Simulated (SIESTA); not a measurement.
Worked example: self-consistent single point of FeO (Fm-3m, 8 atoms in the cell) in SIESTA.

Method: GGA PBEsol, numerical atomic orbitals DZP, PseudoDojo PBEsol standard norm-conserving potentials (rewritten from UPF to PSML) run with SIESTA 5.4.2.

The change in words: 2 x 1 x 1 supercell; kgrid.MonkhorstPack: 4 4 4 → 2 4 4; DM.InitSpin: [1 +4.00, 2 -4.00, 3 +0.00, 4 +0.00] → [1 +4.00, 2 +4.00, 3 -4.00, 4 -4.00, 5 +0.00, 6 +0.00, 7 +0.00, 8 +0.00]. Reference geometry:
```xyz
4
Lattice="4.3170 2.1585 2.1585 2.1585 4.3170 2.1585 2.1585 2.1585 4.3170" Properties=species:S:1:pos:R:3 pbc="T T T"
Fe     0.0000     0.0000     0.0000
Fe     4.3170     4.3170     4.3170
O      2.1585     2.1585     2.1585
O      6.4755     6.4755     6.4755
```
Moments meant for the start (each program seeds them in its own way; μB, in the order of the atoms Fe Fe O O): 4.0 -4.0 0.0 0.0.

Reference input (self-consistent single point, DFT, GGA PBEsol, numerical atomic orbitals DZP, PseudoDojo PBEsol standard norm-conserving potentials (rewritten from UPF to PSML)): XC.functional = GGA; XC.authors = PBEsol; potentials = PseudoDojo PBEsol standard; PAO.BasisSize = DZP; PAO.EnergyShift = 0.01 Ry; MeshCutoff = 300 Ry; kgrid.MonkhorstPack = 4 4 4; OccupationFunction = FD; ElectronicTemperature = 0.01 eV; Spin = polarized; DM.InitSpin = [1 +4.00, 2 -4.00, 3 +0.00, 4 +0.00]; MaxSCFIterations = 150; SCF.Mixer.Method = Broyden; SCF.Mixer.Weight = 0.1; SCF.Mixer.History = 6; SCF.DM.Tolerance = 1.0E-05. This run's input differs from it in these lines:

```diff
@@ -4,3 +4,3 @@
 
-NumberOfAtoms                4
+NumberOfAtoms                8
 NumberOfSpecies              2
@@ -12,3 +12,3 @@
 %block LatticeVectors
-     4.317010000    2.158505000    2.158505000
+     8.634020000    4.317010000    4.317010000
      2.158505000    4.317010000    2.158505000
@@ -19,5 +19,9 @@
      0.000000000    0.000000000    0.000000000  1
+     8.157966577    4.078983289    4.078983289  1
      8.157966577    8.157966577    8.157966577  1
+    16.315933155   12.236949866   12.236949866  1
      4.078983289    4.078983289    4.078983289  2
+    12.236949866    8.157966577    8.157966577  2
     12.236949866   12.236949866   12.236949866  2
+    20.394916443   16.315933155   16.315933155  2
 %endblock AtomicCoordinatesAndAtomicSpecies
@@ -30,3 +34,3 @@
 %block kgrid.MonkhorstPack
-    4   0   0  0.0
+    2   0   0  0.0
     0   4   0  0.0
@@ -39,5 +43,9 @@
   1 +4.00
-  2 -4.00
-  3 +0.00
-  4 +0.00
+  2 +4.00
+  3 -4.00
+  4 -4.00
+  5 +0.00
+  6 +0.00
+  7 +0.00
+  8 +0.00
 %endblock DM.InitSpin
```

Output, abridged:

```
        iscf     Eharris(eV)        E_KS(eV)     FreeEng(eV)     dDmax    Ef(eV) dHmax(eV)
   scf:    1   -15357.514490   -15395.108024   -15395.112587  0.400110 -0.685657 13.100356
     spin moment: {S} , |S| = {        0.0        0.0   -0.00000 }    -0.00000
   scf:    2   -15419.980443   -15408.760982   -15408.765254  0.130396 -1.332837  8.310348
     spin moment: {S} , |S| = {        0.0        0.0    0.00000 }     0.00000
   scf:    3   -15417.925636   -15416.716616   -15416.731307  0.133926 -2.533300  1.132221
     spin moment: {S} , |S| = {        0.0        0.0   -0.00001 }    -0.00001
   [... lines left out ...]
     spin moment: {S} , |S| = {        0.0        0.0   -0.00001 }    -0.00001
   scf:  148   -15416.928425   -15416.928426   -15416.938780  0.000075 -2.848323  0.002204
     spin moment: {S} , |S| = {        0.0        0.0   -0.00011 }    -0.00011
   scf:  149   -15416.928426   -15416.928426   -15416.938780  0.000101 -2.848323  0.001859
     spin moment: {S} , |S| = {        0.0        0.0    0.00017 }     0.00017
   scf:  150   -15416.928425   -15416.928426   -15416.938780  0.000072 -2.848323  0.001477
     spin moment: {S} , |S| = {        0.0        0.0   -0.00032 }    -0.00032
SCF_NOT_CONV: SCF did not converge in maximum number of steps (required).
SCF_NOT_CONV: SCF did not converge in maximum number of steps (required).
Geom step, scf iteration, dDmax, dHmax:    0   150      0.000072     0.000109
Geom step, scf iteration, dDmax, dHmax:    0   150      0.000072     0.000109

ABNORMAL_TERMINATION
ABNORMAL_TERMINATION
Stopping Program from Node:    0
Stopping Program from Node:    0
```

The run ended unconverged after 150 iterations: the energy had settled, but the change in the density matrix (dDmax) hovered near 0.0001, above the tight tolerance of 1.0E-05 set here. 

The starting cell has typed, rounded lattice constants, without a prior relaxation at this level. Its lattice was rescaled by up to half a per cent. Values carry the incompleteness of an atom-centred basis.

Cost on one core of a shared machine: roughly 10 min.
